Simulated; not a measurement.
Si (Fd-3m) under hydrostatic pressure: electron mobility at 300 K along x by PBEsol, finite-displacement electron-phonon coupling, linearised Boltzmann equation (plane waves, PAW, scalar-relativistic). The unloaded cell, whose axes the loads refer to:

```yaml
crystal:
  lattice:
    - [0.00000, 2.71685, 2.71685]
    - [2.71685, 0.00000, 2.71685]
    - [2.71685, 2.71685, 0.00000]
  atoms:
    - { symbol: Si, position: [0.00000, 0.00000, 0.00000] }
    - { symbol: Si, position: [0.25000, 0.25000, 0.25000] }
```

| hydrostatic pressure (GPa) | volume per atom (Å³) | electron mobility at 300 K along x (cm²/(V·s)) |
|---|---|---|
| -5 | 21.31 | 1260 |
| -3 | 20.76 | 1350 |
| 0 | 20.05 | 1470 |
| 2 | 19.65 | 1540 |
| 4 | 19.28 | 1590 |
| 6 | 18.95 | 1640 |
| 9 | 18.49 | ? |

Fit a straight line to ln(electron mobility at 300 K along x) against the load over the rows given, and predict the row at 9 GPa.

The means are x̄ = 0.667 GPa and ȳ = 7.2922; Σ(x − x̄)(y − ȳ) = 2.093 and Σ(x − x̄)² = 87.33, so the slope is 2.40 % per GPa, and the rows given lie within 1.8 % of the line. At 9 GPa the line gives 1790 cm²/(V·s); the calculation gives 1700 cm²/(V·s), 5.5 % from it, so the trend bends or changes character over this range.

Dilute carriers scattered by harmonic phonons alone; a coarser fine mesh moves the values by up to 2 %. Spin-orbit coupling is left out. Stresses and pressures are the targets of the relaxation. The structure type is held at every load. Geometry: relaxed with this functional, without spin-orbit coupling.
